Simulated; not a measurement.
Given:

```xyz
6
Lattice="4.6261 0.0000 0.0000 0.0000 4.6261 0.0000 0.0000 0.0000 3.2891" Properties=species:S:1:pos:R:3 pbc="T T T"
Sn     0.0000     0.0000     0.0000
Sn     2.3131     2.3131     1.6445
O      1.4209     1.4209     0.0000
O      3.7340     0.8921     1.6445
O      0.8921     3.7340     1.6445
O      3.2052     3.2052     0.0000
```

No spin polarisation.

The values are results of plane-wave PAW DFT at the PBEsol level (unnamed code 420 eV), without spin-orbit coupling, not measurements. Γ-centred 7×7×10 mesh, Fermi–Dirac width 0.05 eV.

Question: Estimate the valence-band top at Γ (three highest levels, from the VBM).

Answer: 0.00, -0.72, -0.72 eV.

Question: What is the computed width of the top valence band?

Answer: 1.26 eV.

Question: Estimate the hole mass.

Answer: 1.5 mₑ out of plane, 1.3 mₑ in plane (at Γ).

Question: Predict the space group.

Answer: P4_2/mnm (No. 136).

The levels and masses belong to the bands next to the band gap. The cells carry an imposed strain or load. Masses are band curvatures over ±0.01 Å⁻¹ around the edge. Stability against distortions was not tested. The cell was made from SnO$_{2}$ in the rutile structure (space group P4_2/mnm, No. 136) by this change: biaxial strain −3.00 %, plane normal [001], relaxed out of plane.
